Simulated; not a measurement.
BAs, response to strain

Take BAs in the zinc blende structure (space group F-43m, No. 216; a = 4.8093 Å) as the base. Axes: x, y, z lie along the cube axes.

Strains are applied to the cell and any free atomic positions relax.

The values are results of PBE, PAW, 420 eV (no spin-orbit coupling), not measurements.

Candidates:
(a) uniaxial strain ε_zz = −2.50 %
(b) uniaxial strain ε_zz = +1.00 %
(c) uniaxial strain ε_zz = −1.00 %

For the base:

The band gap is 1.21 eV.

Order them by band gap, lowest first.

(a) uniaxial strain ε_zz = −2.50 % (0.80 eV), (c) uniaxial strain ε_zz = −1.00 % (1.05 eV), (b) uniaxial strain ε_zz = +1.00 % (1.15 eV)

Stability against distortions was not tested.
